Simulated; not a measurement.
An input (r2SCAN+rVV10 (plane waves to 500 eV, PAW, without spin-orbit coupling), earlier PAW set):

Input:
```yaml
crystal:
  lattice:
    - [3.7529717651, 0, 0]
    - [1.8764858825, 3.2501688882, 0]
    - [0, 0, 43.9259139151]
  atoms:
    - { symbol: Se, position: [0.6666666667, 0.6666666667, 0.1707420366] }
    - { symbol: Ga, position: [0.3333333333, 0.3333333333, 0.1971228375] }
    - { symbol: Ga, position: [0.3333333333, 0.3333333333, 0.252485741] }
    - { symbol: Se, position: [0.6666666667, 0.6666666667, 0.278866542] }
    - { symbol: Se, position: [0.3333333333, 0.3333333333, 0.3542058437] }
    - { symbol: Ga, position: [0.6666666667, 0.6666666667, 0.3805866447] }
    - { symbol: Ga, position: [0.6666666667, 0.6666666667, 0.4359495482] }
    - { symbol: Se, position: [0.3333333333, 0.3333333333, 0.4623303491] }
    - { symbol: Se, position: [0.6666666667, 0.6666666667, 0.5376696509] }
    - { symbol: Ga, position: [0.3333333333, 0.3333333333, 0.5640504518] }
    - { symbol: Ga, position: [0.3333333333, 0.3333333333, 0.6194133553] }
    - { symbol: Se, position: [0.6666666667, 0.6666666667, 0.6457941563] }
    - { symbol: Se, position: [0.3333333333, 0.3333333333, 0.721133458] }
    - { symbol: Ga, position: [0.6666666667, 0.6666666667, 0.747514259] }
    - { symbol: Ga, position: [0.6666666667, 0.6666666667, 0.8028771625] }
    - { symbol: Se, position: [0.3333333333, 0.3333333333, 0.8292579634] }
basis: { ecutwfc: 500, ecutrho_ratio: 4, xc_grid: 4, fft_grid_basis: typed }
kpoints: { mp_grid: { grid: [10, 10, 1] } }
hamiltonian:
  xc: r2scan
  dispersion: rvv10
  pseudopotentials: { paw: { folder: ./paw }, kind: paw }
scf: { occupations: { method: fermi_dirac, width: 0.05 } }
relax: { f_tol: 0.01, max_steps: 60, cell: { stress_tol: 0.02, fix: [c, alpha, beta] } }
output: { forces: true, stress: true }
checkpoint: { write: state.ck, write_every: 1000 }
```

Problem. Which symmetry and how many k-points will the program report, and about how many plane waves at Γ?

Solution. Space group P-3m1 (ITA 164) with 12 operations, k-points 14 of 100, and 13517 plane waves at Γ.

Whether these cells are dynamically stable was not tested. The cell was made from GaSe in the beta-GaS type structure (space group P6_3/mmc, No. 194; layered, stacked along the Cartesian z axis) by this change: a free-standing slab of 4 layers (16 atoms, 4 a layer) is cut normal to the stacking axis, with 15 Å of vacuum and the in-plane cell relaxed.
